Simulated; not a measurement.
A structure of Bi2Se3 on Bi2Se3 (facing atoms over hollows or bridges) off equilibrium:

```
CELL_PARAMETERS angstrom
      4.12556     0.00000     0.00000
     -2.06278     3.57284     0.00000
      0.00000     0.00000    36.10000
ATOMIC_POSITIONS crystal
  Se 0.33333 0.66667 0.25470
  Bi 0.66667 0.33333 0.29690
  Se 0.00000 0.00000 0.35215
  Bi 0.33333 0.66667 0.40757
  Se 0.66667 0.33333 0.45017
  Se 0.16667 0.33333 0.54983
  Bi 0.83333 0.66667 0.59243
  Se 0.50000 0.00000 0.64785
  Bi 0.16667 0.33333 0.70310
  Se 0.83333 0.66667 0.74530
```

The numbers are results of PBE+D3(BJ) (plane waves to 420 eV, PAW), not measurements. Scalar-relativistic, without spin–orbit coupling. Its k-point mesh 9×9×1, Fermi–Dirac width 0.01 eV. A dipole correction is on.

### Question
What forces act on the atoms (eV/Å, in the order given)?

### Answer
```csv
atom,Fx,Fy,Fz
Se1,0.000,0.000,-0.355
Bi2,0.000,0.000,0.608
Se3,0.000,0.001,0.031
Bi4,0.000,-0.003,-0.500
Se5,0.000,0.002,0.349
Se6,0.000,0.002,-0.349
Bi7,0.000,-0.003,0.501
Se8,0.000,0.001,-0.032
Bi9,0.000,0.000,-0.607
Se10,0.000,0.000,0.355
```
